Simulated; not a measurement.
# Sb: Sb → Pt

Consider Sb in the A7 type structure (space group R-3m, No. 166; a = 4.322 Å, c = 11.039 Å (hexagonal axes)).

Now apply this change: full substitution Sb → Pt, then cell and atoms are relaxed.

The values are results of PBE-D3(BJ) (PAW, without spin-orbit coupling), earlier PAW set, not measurements. Γ-centred 18×18×18 mesh, Fermi–Dirac width 0.05 eV, for the changed cell.

```json
{
  "volume_per_atom": "17.53 Å³ (base 29.76 Å³)",
  "density": "18.48 g/cm³ (base 6.79 g/cm³)",
  "space_group": "Pm-3m (No. 221) (base R-3m (No. 166))",
  "band_gap": "zero (base zero)"
}
```

Final structure:

```xyz
1
Lattice="2.5976 0.0000 0.0000 0.0000 2.5976 0.0000 0.0000 0.0000 2.5976" Properties=species:S:1:pos:R:3 pbc="T T T"
Pt     1.2988     1.2988     1.2988
```

Cost of the whole job for the changed cell (relaxation, final SCF and bands): around 30 core-seconds (rough).

Spin-orbit coupling, missing from the scalar runs, can matter with Sb. Stability against distortions was not tested. As relaxed here, Pt is a hypothetical phase, not in the database extracts checked. The final runs are not spin-polarised.
